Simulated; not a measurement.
Consider a (001) superlattice of 6 double layers of MgTe and 8 of HgTe (both in the zinc blende type), in-plane lattice that of HgTe; the cell holds Mg6Te14Hg8 (MgTe held in this type, which need not be the stable form).

All values below come from PBE (plane waves to 420 eV, PAW). Spin–orbit coupling is left out; with elements this heavy it can move edges by tenths of an eV. Its k-point mesh 7×7×1, Fermi–Dirac width 0.01 eV.

Predict its period and gap.

The period comes out as 45.50 Å and the in-plane lattice vector is 4.705 Å. The strain of bulk MgTe held on this lattice, in plane and along the normal comes out as +2.21 %, then -3.03 % and the PBE gap of the superlattice over the mesh and listed points off it comes out as under 0.05 eV.
